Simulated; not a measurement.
Effect of strain tensor (xx, yy, zz, yz, xz, xy) = (+3.19, +0.93, −1.55, −0.28, +1.22, −0.89) % on hypothetical diamond Bi

Start from Bi in the diamond structure (space group Fd-3m, No. 227; a = 7.1646 Å; a hypothetical phase, not in the database extracts checked; relaxed with 0.1 eV smearing). Axes: x, y, z lie along the cube axes.

The change: strain tensor (xx, yy, zz, yz, xz, xy) = (+3.19, +0.93, −1.55, −0.28, +1.22, −0.89) %; the atoms relax in the strained cell.

Calculations: PBEsol (PAW, no SOC). Γ-centred 14×14×14 mesh, Fermi–Dirac width 0.1 eV.

- Volume per atom: 47.13 Å³ (base 45.97 Å³)
- Space group: P-1 (No. 2) (base Fd-3m (No. 227))
- Energy relative to the base (free energy F): +1.7 meV/atom
- Pressure (mean of the normal stresses, compression positive): -0.8 GPa (base 0.0 GPa)
- Band gap: zero (base zero)
- Largest internal atomic displacement: 0.025 Å
- Stress (xx, yy, zz, yz, xz, xy; compression positive): (-0.9, -0.8, -0.8, -0.1, 0.3, -0.2) GPa

Final structure:

```yaml
crystal:
  lattice:
    - [0.01182, 3.60579, 3.51695]
    - [3.74012, -0.04155, 3.57032]
    - [3.66490, 3.58393, 0.03367]
  atoms:
    - { symbol: Bi, position: [0.74890, 0.75525, 0.74573] }
    - { symbol: Bi, position: [0.50110, 0.49475, 0.50427] }
```

The shear stresses push the cell further along the applied shear instead of back, so diamond Bi is elastically unstable to shear at this level; the cubic base is held by its symmetry. No phonon test of stability was made.
